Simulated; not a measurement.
```xyz
32
Lattice="-5.8973 5.9083 5.9085 5.8979 -5.9085 5.9094 5.9056 5.9168 -5.9088" Properties=species:S:1:pos:R:3 pbc="T T T"
Cd     5.8915     2.9876    -2.9565
Cd     5.8989    -0.0385    -0.0299
Zn     5.9154    -3.0508     2.9611
Cd     3.0008     5.9243    -2.9479
Zn     0.0102     0.0459    -0.0471
Zn     2.8939     2.9405    -0.0211
Cd     2.9122     0.0155     2.9452
Mg     5.9167     3.0577     2.9458
Zn     2.9962    -2.9334     5.9533
Cd    -0.0194     5.8718     0.0330
Zn    -0.0158     2.9361     2.9651
Mg     3.0149     5.9048     2.9429
Zn     0.0141     0.0255     5.9585
Zn     2.9087     2.9335     5.9056
Zn    -3.0107     5.9016     2.9742
Zn    -2.8919     2.9768     5.8919
Se     1.4773    -1.4687     4.6128
Se     7.4045     1.5911     1.4386
Se     1.4572     4.2907    -1.5184
Se    -1.3707     1.5348     4.5167
Se     1.3688     1.5517     1.4052
Se     4.4087     4.4310     1.3485
Se     4.4075     1.6006     4.4566
Se    -4.3734     4.4864     4.5021
Se    -1.5570     4.3747     1.6150
Se     1.6147     7.4364     1.4282
Se     1.5251     4.3128     4.3541
Se     4.4479    -4.3867     4.4770
Se     1.4872     1.4572     7.3978
Se     4.4311     4.4532    -4.6312
Se     4.2604     1.4686    -1.4909
Se     4.4496    -1.6336     1.5236
```

The mixing enthalpy is taken against the end members in the zinc blende type (which need not be the stable form of CdSe and MgSe), relaxed in the same cell and mesh.

Computed with PBE (plane waves to 420 eV, PAW). Spin–orbit coupling is left out; PBE gaps are too small against experiment. Its k-point mesh 3×3×3, Fermi–Dirac width 0.01 eV.

### Question
Give the composition and order of this alloy cell, and its volume, bond lengths, mixing enthalpy and gap.

### Answer
A 32-atom cell of (Zn,Cd,Mg)Se started in the zinc blende structure, site fractions Zn 0.562, Cd 0.312, Mg 0.125, short-range order -0.08 among the nearest mixed sites of the first mixed sublattice (0 is random, a negative value favours unlike neighbours), space group P1 at the end.
```
Quantity                                                                                               Result
----------------------------------------------------------  -------------------------------------------------
volume per atom                                                                                      25.77 Å³
Se–Zn bonds (within 1.22 times the sum of covalent radii)        2.499 Å on average, from 2.474 to 2.535 (36)
Cd–Se bonds (within 1.22 times the sum of covalent radii)        2.661 Å on average, from 2.652 to 2.668 (20)
Mg–Se bonds (within 1.22 times the sum of covalent radii)         2.588 Å on average, from 2.569 to 2.604 (8)
mixing enthalpy per site of the mixed sublattice                                                       24 meV
departure of the mean lattice parameter from Vegard's line  under 0.15 %, inside the noise of the relaxations
PBE gap over the mesh and listed points off it                                                        1.03 eV
```
